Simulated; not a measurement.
The structure below was relaxed with r2SCAN (PAW, spin-orbit coupling left out).

```xyz
9
Lattice="5.3076 0.0000 0.0000 -2.6538 4.5965 0.0000 0.0000 0.0000 3.3248" Properties=species:S:1:pos:R:3 pbc="T T T"
Ti     2.6538     1.5322     0.0000
Ti     0.0000     3.0643     0.0000
Hf     0.0000     0.0000     0.0000
B      1.7591     3.0469     1.6624
B      1.7893     0.0000     1.6624
B     -0.8947     1.5496     1.6624
B     -1.7591     3.0469     1.6624
B      3.5183     0.0000     1.6624
B      0.8947     1.5496     1.6624
```

Task: Find the space group and the Wyckoff positions.

Result: Space group P6/mmm (No. 191); a = 5.308 Å, b = 5.308 Å, c = 3.325 Å, α = 90.00°, β = 90.00°, γ = 120.00°

```tsv
atom	site	symmetry	x	y	z
Ti	2c	-6m2	0.3333	0.6667	0.0000
Hf	1a	6/mmm	0.0000	0.0000	0.0000
B	6k	m2m	0.3371	0.3371	0.5000
```

Task: Describe the coordination.

Result: The crystal has 9 atoms in its conventional cell. Cell: a = b = 5.3076 Å, c = 3.3248 Å, α = β = 90.00°, γ = 120.00°. Ti is surrounded by 12 B at 2.420 Å and 3 Ti at 3.064 Å and 2 Ti at 3.325 Å and 3 Hf at 3.064 Å. Hf sees 12 B at 2.442 Å and 6 Ti at 3.064 Å and 2 Hf at 3.325 Å. B is coordinated by 3 B at 1.729–1.789 Å and 4 Ti at 2.420 Å and 2 Hf at 2.442 Å. (Neighbours: up to the widest gap in distance over summed covalent radii, below 1.35, at either atom; cation-cation and far metal-metal contacts left out.)

Each cell is one ordered arrangement of few atoms, which overstates ordering effects compared with a random alloy. Whether these cells are dynamically stable was not tested. The final runs are not spin-polarised. The cell was made from TiB2 by this change: x(Hf) = 0.333, 9 atoms, P6/mmm.
